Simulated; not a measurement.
## Si2H6 adsorbed on different surfaces

Method: PBE-D3(BJ) (plane waves to 420 eV, PAW). Energies are static, against the free molecule and the relaxed surface, one molecule a surface cell, each from one prepared geometry; negative means bound. Cells are small and meshes coarse, so shifts of a tenth of an eV are possible. Spin was allowed only where an open shell was expected (on metallic slabs mostly not); no spin-orbit coupling or Hubbard U.

```tsv
surface	adsorption energy (eV)	of which D3 dispersion (eV)
C(100)-2x1:H with two bare dimers	-0.41	-0.42
Si(111):F	-0.26	-0.25
MgO(100)	-0.57	-0.55
Si(111):Br	-0.29	-0.31
Si(111):Cl	-0.29	-0.29
C(100)-2x1	-0.34	-0.37
```

Question: The molecule stays intact and forms no bond to any of the surfaces; at these PBE-D3(BJ) geometries the D3 term makes up almost all of the binding. By what factor does the residence time at 573 K on the strongest binder exceed that on the weakest, for equal prefactors?

Answer: Residence times go as exp(-E_ads / kT) with kT = 0.0494 eV, so the ratio is exp((0.57 - 0.26) / 0.0494) = about 10^2.7, for MgO(100) over Si(111):F.
